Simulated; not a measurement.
Base system: MgO in the rock salt structure (space group Fm-3m, No. 225; a = 4.254 Å). Axes: x, y, z lie along the cube axes.

Level of theory: PBE, no spin-orbit coupling.

Strains are applied to the cell and any free atomic positions relax.

One change was made to it. Results:

The energy goes up by 5.6 meV/atom; the electron mass becomes 0.36 mₑ along z, 0.34 mₑ across (at Γ) (base: 0.34 mₑ (at Γ)); the valence-band top at Γ (three highest levels, from the VBM) becomes 0.00, 0.00, -0.06 eV (base: 0.00, 0.00, 0.00 eV).

### Question
Which of these changes matches the shifts?
A) uniaxial strain ε_zz = +1.50 %
B) uniaxial strain ε_zz = −2.50 %
C) uniaxial strain ε_zz = −1.00 %
D) uniaxial strain ε_zz = −1.50 %

### Answer
B, uniaxial strain ε_zz = −2.50 %. For comparison, the energy relative to the base in the other runs: uniaxial strain ε_zz = −1.50 % gives +1.9 meV/atom; uniaxial strain ε_zz = −1.00 % gives +0.9 meV/atom; uniaxial strain ε_zz = +1.50 % gives +1.7 meV/atom.

The levels and masses belong to the bands next to the band gap. Masses are band curvatures over ±0.01 Å⁻¹ around the edge. Stability against distortions was not tested.
